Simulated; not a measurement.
Rh, thickness series

Consider Rh in the fcc (Cu type) structure (space group Fm-3m, No. 225; a = 3.830 Å). Axes: x, y, z lie along the cube axes.

Free-standing slabs (1 atom(s) a layer) normal to [111] with 15 Å of vacuum; in-plane cell held at bulk.

All numbers come from PBE/PAW, without spin-orbit coupling.

Notes on the quantities. excess energy per area of both faces: slab less bulk energy over the cell's area: twice a surface energy; uncertain by up to 0.2 J/m²; layer's space group: with vacuum.

```csv
variant,excess energy per area of both faces,layer's space group,thickness between the outermost nuclei,shortest interatomic distance
base,–,–,–,5.118 bohr
1 layer,–,P6/mmm (No. 191),–,5.118 bohr
2 layers,4.07 J/m²,P-3m1 (No. 164),2.13 Å,4.999 bohr
3 layers,4.1 J/m²,P-3m1 (No. 164),4.30 Å,5.027 bohr
4 layers,4.1 J/m²,P-3m1 (No. 164),6.53 Å,5.060 bohr
5 layers,4.1 J/m²,P-3m1 (No. 164),8.75 Å,5.055 bohr
6 layers,4.1 J/m²,P-3m1 (No. 164),10.96 Å,[?]
7 layers,4.1 J/m²,P-3m1 (No. 164),13.16 Å,5.052 bohr
```

Fill in the withheld entries from the trend.


- 6 layers, shortest interatomic distance: 5.054 bohr

The excess energy carries the mismatch between the slab's and the bulk's meshes. No phonon test of stability was made. The final runs are not spin-polarised.
